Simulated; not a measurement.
**SnS, pressure series**

The reference is SnS in the GeS type structure (space group Pnma, No. 62).

```yaml
crystal:
  lattice:
    - [11.15496, 0.00000, 0.00000]
    - [0.00000, 3.99977, 0.00000]
    - [0.00000, 0.00000, 4.26144]
  atoms:
    - { symbol: Sn, position: [0.61841, 0.75000, 0.61182] }
    - { symbol: Sn, position: [0.88159, 0.25000, 0.11182] }
    - { symbol: Sn, position: [0.38159, 0.25000, 0.38818] }
    - { symbol: Sn, position: [0.11841, 0.75000, 0.88818] }
    - { symbol: S, position: [0.35287, 0.75000, 0.97527] }
    - { symbol: S, position: [0.14713, 0.25000, 0.47527] }
    - { symbol: S, position: [0.64713, 0.25000, 0.02473] }
    - { symbol: S, position: [0.85287, 0.75000, 0.52473] }
```

Cell and atoms are relaxed at each pressure.

Computed with PBE-D3(BJ)/PAW, scalar-relativistic without spin-orbit coupling.

Notes on the quantities. enthalpy: H = E + PV relative to the base's energy.

```
change             shortest interatomic distance  band gap       enthalpy
-----------------  -----------------------------  --------  -------------
base                                    264.2 pm   0.70 eV              –
pressure −2 GPa                         265.8 pm   1.39 eV  -0.31 eV/atom
pressure −1 GPa                         265.0 pm   0.81 eV  -0.15 eV/atom
pressure 2.1 GPa                        262.4 pm   0.45 eV  +0.30 eV/atom
pressure 4.5 GPa                        260.4 pm   0.13 eV  +0.63 eV/atom
pressure 9 GPa                          257.1 pm      zero  +1.22 eV/atom
pressure 15 GPa                         254.5 pm      zero  +1.96 eV/atom
pressure 22.5 GPa                       251.6 pm      zero  +2.83 eV/atom
pressure 30 GPa                         248.9 pm      zero  +3.65 eV/atom
```

The mesh was chosen for an insulator and is coarse for the gapless case. Load acts through the strain it causes; cell and atoms are relaxed under it. No phonon test of stability was made. No other phases were tried under pressure. All final runs are without spin polarisation. Along this pressure series the structure jumps between pressure 9 GPa and pressure 15 GPa; cells beyond that are another form of it. The D3 term's C6 switches between coordination references near this geometry, which can add small steps to energies. The zero or small gap of SnS under pressure 4.5 GPa, SnS under pressure 9 GPa, SnS under pressure 15 GPa and SnS under pressure 22.5 GPa can change with the level of theory.
